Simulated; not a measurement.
A Cl-capped Ge nanowire along [110], 8 atoms a period besides the caps, relaxed period 4.168 Å, atoms relaxed at each strain.

```tsv
strain	energy (meV a period)	axial force (nN)
-0.015	+17.4	-0.91
+0.015	+16.2	+0.82
```

These are PBE (plane waves to 420 eV, PAW) values and carry that method's errors. Mesh 1×1×8. No spin polarisation. Isolated but for its images some 11 Å away. An idealised model, cut from the bulk lattice. Symmetry and one short period hold its shape; lower forms weren't sought. Values not marked SOC lack spin–orbit coupling. Buckling under compression is shut out by symmetry and the short period. Energies are free energies at a Fermi–Dirac width of 0.02 eV, from the unstrained cell.

Largest distance between nuclei across the axis 10.4 Å.

**Question.** Work out the axial stiffness dF/dε in two ways, and what it means for a modulus.

**Answer.** From the forces: (+0.82 − (-0.91))/0.030 = 57.7 nN. From the energies: (E₊ + E₋)/(ε² c) = 0.0336 eV/(0.015² × 4.168 Å) = 35.83 eV/Å = 57.4 nN. The two agree to within 1 %. A modulus needs an area, which is a convention at this size: a disc as wide as the nuclei (10.4 Å) gives 68 GPa, one 2.5 Å wider 44 GPa.
